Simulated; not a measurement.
**A computed series for SiC: response to strain**

The reference is SiC in the zinc blende structure (space group F-43m, No. 216).

```
CELL_PARAMETERS angstrom
      0.00000     2.18988     2.18988
      2.18988     0.00000     2.18988
      2.18988     2.18988     0.00000
ATOMIC_POSITIONS crystal
  C  0.75000 0.75000 0.75000
  Si 0.00000 0.00000 0.00000
```

Cartesian axes are those of the cell as printed.

Strains are applied to the cell and any free atomic positions relax; under biaxial strain the out-of-plane vector relaxes too.

Calculations: PBE (PAW, scalar-relativistic without spin-orbit coupling).

Notes on the quantities. pressure: mean of the normal stresses, compression positive. hole mass: in the cubic cells the valence top at Γ is threefold degenerate without spin-orbit coupling, and the three values are those of its three bands along a cubic axis, not an anisotropy of the crystal; biaxial strain splits the bands, and the values are those of the top one.

```json
[
 {"case": "base", "gap character": "indirect, Γ → X", "hole mass": "0.36, 0.59, 0.59 mₑ (at Γ)", "pressure": "0.00 GPa", "width of the top valence band": "4.63 eV"},
 {"case": "biaxial strain +0.61 %, plane normal [001], relaxed out of plane", "gap character": "indirect, Γ → M", "hole mass": "0.36 mₑ out of plane, 0.59 mₑ in plane (at Γ)", "pressure": "-1.70 GPa", "width of the top valence band": "–"},
 {"case": "isotropic strain −4.37 %", "gap character": "indirect, Γ → X", "hole mass": "0.43, 0.61, 0.61 mₑ (at Γ)", "pressure": "36.95 GPa", "width of the top valence band": "5.16 eV"},
 {"case": "isotropic strain −1.24 %", "gap character": "indirect, Γ → X", "hole mass": "0.38, 0.60, 0.60 mₑ (at Γ)", "pressure": "8.56 GPa", "width of the top valence band": "4.77 eV"},
 {"case": "isotropic strain +5.41 %", "gap character": "indirect, Γ → X", "hole mass": "___", "pressure": "___", "width of the top valence band": "___"}
]
```

**Question.** Complete the table.

**Answer.** 
- isotropic strain +5.41 %, hole mass: 0.28, 0.59, 0.59 mₑ (at Γ)
- isotropic strain +5.41 %, pressure: -24.46 GPa
- isotropic strain +5.41 %, width of the top valence band: 4.04 eV

Masses are band curvatures over ±0.01 Å⁻¹ around the edge. Stability against distortions was not tested. k-point labels follow each cell's own Brillouin zone.
